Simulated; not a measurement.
**Response to strain in Ga2O3**

The reference is Ga2O3 in the corundum structure (space group R-3c, No. 167; a = 4.985 Å, c = 13.442 Å (hexagonal axes)). Axes: x lies along a and z along c of the hexagonal cell.

Strains are applied to the cell and any free atomic positions relax; under stress the whole cell relaxes.

Computed with r2SCAN, no spin-orbit coupling.

Notes on the quantities. energy relative to the base: free energy F.

```tsv
case	band gap	electron mass	energy relative to the base
base	3.55 eV	0.25 mₑ (at Γ)	0 meV/atom
isotropic strain −1.21 %	3.97 eV	0.26 mₑ (at Γ)	[?]
isotropic strain −0.42 %	3.70 eV	0.26 mₑ (at Γ)	+1.1 meV/atom
uniaxial stress, 2 GPa tension along z	3.52 eV	0.25 mₑ (at Γ)	+0.4 meV/atom
uniaxial stress, 2 GPa tension along x	3.51 eV	0.25 mₑ (at Γ)	+0.4 meV/atom
tensor shear ε_yz = +2.61 %	[?]	0.25 mₑ (at Γ)	+7.1 meV/atom
uniaxial stress, 2 GPa compression along z	[?]	0.25 mₑ (at Γ)	+0.4 meV/atom
tensor shear ε_xy = +0.74 %	3.56 eV	0.25 mₑ (at Γ)	[?]
```

### Question
Complete the table.

### Answer

- isotropic strain −1.21 %, energy relative to the base: +9.7 meV/atom
- tensor shear ε_yz = +2.61 %, band gap: 3.53 eV
- uniaxial stress, 2 GPa compression along z, band gap: 3.58 eV
- tensor shear ε_xy = +0.74 %, energy relative to the base: +0.7 meV/atom

Masses are band curvatures over ±0.01 Å⁻¹ around the edge. Beyond what the load breaks, stability against distortions was not tested.
